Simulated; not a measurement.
Pressure series in CdGa2Te4

Base system: CdGa$_{2}$Te$_{4}$ (space group I-4, No. 82; a = 6.105 Å, c = 11.788 Å).

Cell and atoms are relaxed at each pressure.

Level of theory: Kohn–Sham DFT with the PBEsol functional, run with PAW and 420 eV plane waves, spin-orbit coupling left out.

| case | shortest interatomic distance | band gap | smallest direct gap | electron mass |
|---|---|---|---|---|
| base | 2.631 Å | 1.13 eV | 1.13 eV | 0.19 mₑ along c, 0.091 mₑ across (at Γ) |
| pressure 0.9 GPa | 2.618 Å | 1.02 eV | 1.16 eV | 0.23 mₑ along k, 0.34 mₑ across (at M) |
| pressure 2.1 GPa | 2.602 Å | 0.88 eV | 1.14 eV | 0.22 mₑ along k, 0.32 mₑ across (at M) |
| pressure 4.5 GPa | 2.576 Å | 0.66 eV | 0.94 eV | 0.20 mₑ along k, 0.30 mₑ across (at M) |
| pressure 9 GPa | 2.538 Å | 0.34 eV | 0.60 eV | – |

Spin-orbit coupling, missing from the scalar runs, can matter with Te. Load acts through the strain it causes; cell and atoms are relaxed under it. Masses are band curvatures over ±0.01 Å⁻¹ around the edge. Along k means along the line from Γ to the band edge. Whether these cells are dynamically stable was not tested. No other phases were tried under pressure.
